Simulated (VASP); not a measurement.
SnO: energy against strain

SnO (litharge, P4/nmm, 18.897 Å³/atom and stress up to 0.08 GPa in the relaxed cell, c along z) under a strain ε along c (axis z), the other axes held. PBE in VASP (plane waves, PAW), 600 eV, 8×8×6 Γ-centred mesh, Gaussian smearing 0.05 eV; ions are relaxed, or left where forces stay under 0.02 eV/Å, within the symmetry of each cell. Against the start cell, which lies near the measured one, the relaxed cell differs by 8.2 % in volume and 4.4 % in c; the values below rest on it.

Here s stands for strain and y for E less E0.

```
strain (%)  E less E0 (meV/atom)
----------  --------------------
-3.00                          ?
-1.50                       0.49
-1.00                       0.26
-0.50                       0.09
0.00                        0.00
0.50                       -0.02
1.00                        0.01
1.50                        0.09
```

Taking a parabola for y over the 7 complete rows: Least squares gives y = 0.003 - 0.1293·s + 0.1281·s². Residuals (row less fit): 0.005, 0.000, -0.010, -0.003, 0.010, 0.008, -0.007; standard error 0.009 (degrees of freedom: 4). Twice the quadratic coefficient over the volume, 2 × 0.1281 meV × 10⁴ × 0.1602 / 18.897 Å³, is the elastic constant C33 = 21.7 ± 0.7 GPa (± standard error of the fit, which holds the terms cut off).

Task: Predict the withheld y at s = -3.00 from the fit, and compare with the calculation.

Result: y = 0.003 - 0.1293 × (-3.0) + 0.1281 × (-3.0)² = 1.544 meV/atom. The calculation gives 1.68 meV/atom, 0.136 meV/atom above the prediction (8.0 % of the range of y in the table). The row lies outside the fitted rows, so this is an extrapolation. From the scatter of the fitted rows alone, a prediction at this place has a standard error of 0.035 meV/atom, so the miss is 3.9 times that.

A polynomial of degree 3 through the 12 other runs of the series gives 1.68 there, so most of the miss is curvature that the fit leaves out. For SnO: without a dispersion term in the relaxation, distances and binding between the weakly bound layers, chains or molecules are unreliable, and so is what depends on them. Rows are the converged runs of the series near zero and its far end, less any whose ions stayed unrelaxed beside relaxed ones; series whose fitted rows scatter by over a few per cent of the range, as at a crossing or softening among them, aren't shown in this form. Most that stay on the fit to the last digits aren't either.
